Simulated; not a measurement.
Point defects in MoP

The parent structure is a 16-atom supercell of MoP (space group P-6m2, No. 187; a = 3.206 Å, c = 3.174 Å) at its relaxed geometry.

One neutral defect a cell, atoms relaxed at fixed cell.

Computed with an electronic-structure code, PBEsol, PAW, cutoff 420 eV, scalar-relativistic without spin-orbit coupling.

```tsv
change	largest displacement of a host atom from its site in the perfect cell	pressure
perfect supercell	–	0.0 GPa
Au on a P site, symmetric start	0.17 Å	8.4 GPa
H interstitial (started 1.93 Å from the nearest host atom)	0.04 Å	2.6 GPa
Zr on a Mo site	0.08 Å	7.2 GPa
Pt on a Mo site	0.09 Å	2.9 GPa
Sb on a P site	0.15 Å	11.0 GPa
```

The cell is small, so the values are those of an ordered compound at a high defect concentration; dilute-limit values will differ. Defects with a symmetric start kept the site's symmetry and may sit on a saddle; the others started slightly shaken. The final runs are not spin-polarised. An odd electron count without spin: Mo8P8H.
